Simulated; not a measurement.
The starting structures come from a database of crystals and need not be the phases stable at ambient conditions.

# Evanescent states of K₂PtC₂ (P-3m1, not sure to be the ambient phase, 5 atoms a cell, 23.8 Å³ an atom) along the normal of (001)

Calculation: PBEsol (plane waves, PAW).

The gap is the functional's own, uncorrected, and κ follows it; spin-orbit coupling is left out.

Energies count from the valence-band top; κ is the least over a 12×12 mesh across the current.

```json
[
 {"E (eV)": "0.03", "κ (1/Å)": "0.036", "where": "Γ"},
 {"E (eV)": "0.09", "κ (1/Å)": "0.057", "where": "off Γ"},
 {"E (eV)": "0.15", "κ (1/Å)": "0.065", "where": "off Γ"},
 {"E (eV)": "0.21", "κ (1/Å)": "?", "where": "off Γ"},
 {"E (eV)": "0.27", "κ (1/Å)": "?", "where": "off Γ"},
 {"E (eV)": "0.33", "κ (1/Å)": "?", "where": "off Γ"},
 {"E (eV)": "0.39", "κ (1/Å)": "?", "where": "off Γ"},
 {"E (eV)": "0.45", "κ (1/Å)": "?", "where": "off Γ"},
 {"E (eV)": "0.51", "κ (1/Å)": "?", "where": "off Γ"},
 {"E (eV)": "0.57", "κ (1/Å)": "?", "where": "off Γ"},
 {"E (eV)": "0.63", "κ (1/Å)": "?", "where": "off Γ"},
 {"E (eV)": "0.69", "κ (1/Å)": "?", "where": "off Γ"},
 {"E (eV)": "0.75", "κ (1/Å)": "0.055", "where": "off Γ"},
 {"E (eV)": "0.81", "κ (1/Å)": "0.042", "where": "off Γ"},
 {"E (eV)": "0.87", "κ (1/Å)": "0.017", "where": "off Γ"}
]
```

Problem. Complete the blanks.

Solution. 
- 0.21, κ (1/Å): 0.071
- 0.27, κ (1/Å): 0.075
- 0.33, κ (1/Å): 0.077
- 0.39, κ (1/Å): 0.079
- 0.45, κ (1/Å): 0.079
- 0.51, κ (1/Å): 0.077
- 0.57, κ (1/Å): 0.075
- 0.63, κ (1/Å): 0.070
- 0.69, κ (1/Å): 0.064
